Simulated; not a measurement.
Consider As in the A7 type structure (space group R-3m, No. 166; a = 3.761 Å, c = 10.734 Å (hexagonal axes); layered).

Computed with r2SCAN+rVV10 (PAW; 500 eV plane waves; no SOC).

Before the change:

| Item | Value |
|---|---|
| Volume per atom | 21.91 Å³ |

Now apply this change: the layers are restacked (two layers a cell, second shifted by a/√3 one way, start P-3m1; a/√3 is a third of the long diagonal of a hexagonal layer's cell, and shifts in brackets are in units of the in-plane vectors) and relaxed.

Starting cell:

```
As
1.0
   -1.88053    -3.25717     0.00000
   -1.88053     3.25717     0.00000
    0.00000     0.00000    -7.15568
As
4
Cartesian
 -1.88053  -1.08572   0.00000
 -1.88053   3.25717  -5.88201
 -3.76105   0.00000  -3.57784
 -1.88053   1.08572  -2.30416
```

Predict the new energy relative to the base and volume per atom.

The energy increases by 0.03 eV/atom (to 0.01 eV only: unlike meshes or grids); the volume per atom rises by 5.844 Å³ (21.91 Å³ → 27.76 Å³).

No phonon test of stability was made.
